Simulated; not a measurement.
Start from ZnS in the wurtzite structure (space group P6_3mc, No. 186; a = 3.845 Å, c = 6.306 Å). Axes: x lies along a and z along c of the hexagonal cell.

Computed with plane-wave PAW DFT at the PBE level (unnamed code 420 eV), no SOC, earlier PAW set.

Base values:

| Item | Value |
|---|---|
| Valence-band top at Γ | 0.00, 0.00, -0.07 eV |
| Band gap | 2.07 eV |

The change: tensor shear ε_yz = +3.50 % (engineering shear γ = 0.0700), atoms relaxed at fixed cell.

### Question
Predict the new valence-band top at Γ, band gap and largest internal atomic displacement.

### Answer
The valence-band top at Γ (three highest levels, from the VBM) becomes 0.00, -0.10, -0.29 eV (base: 0.00, 0.00, -0.07 eV); the band gap drops by 0.128 eV, from 2.07 eV to 1.95 eV; the largest internal atomic displacement comes out as 0.026 Å.

The cells carry an imposed strain or load. No phonon test of stability was made.
